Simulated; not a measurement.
Strongest site found for F on several surfaces, against ½ F2(g).

Host crystals: rock-salt MgO, with a band gap; rock-salt TiC, a metal or without a clear band gap; wurtzite ZnO, with a band gap (PBE, PBE, scalar-relativistic without spin-orbit coupling).

These are PBE (plane waves to 420 eV, PAW) values and carry that method's errors.

Counted are starts at which the adsorbate stayed whole and on top. Thin slabs; no dispersion, zero-point or thermal terms; negative values mean binding.

| surface, area an adsorbate | bonded to | E_ads (eV) | shortest bond to the host (Å) |
|---|---|---|---|
| fcc Cu (111), 11 Å² | 3 Cu | -2.52 | 1.97 |
| wurtzite ZnO (10-10) (O + Zn on top), 35 Å² | 2 Zn | [?] | 2.02 |
| hcp Ru (0001), 26 Å² | 3 Ru | [?] | [?] |
| hcp Co, ferromagnetic (0001), 22 Å² | 3 Co | -3.07 | 2.07 |
| bcc Ta (110), 31 Å² | 3 Ta | -4.52 | 2.26 |
| fcc Pd (111), 27 Å² | 3 Pd | -2.08 | 2.25 |
| rock-salt TiC (100) (C + Ti on top), 38 Å² | Ti | -2.83 | 1.81 |
| rock-salt MgO (100) (Mg + O on top), 36 Å² | Mg | -1.02 | [?] |
| fcc Pt (111), 14 Å² | Pt | -1.68 | 1.94 |

Problem. Some entries are withheld; supply them.

Solution. 
- wurtzite ZnO (10-10) (O + Zn on top), 35 Å², E_ads (eV): -1.54
- hcp Ru (0001), 26 Å², E_ads (eV): -2.91
- hcp Ru (0001), 26 Å², shortest bond to the host (Å): 2.28
- rock-salt MgO (100) (Mg + O on top), 36 Å², shortest bond to the host (Å): 1.95
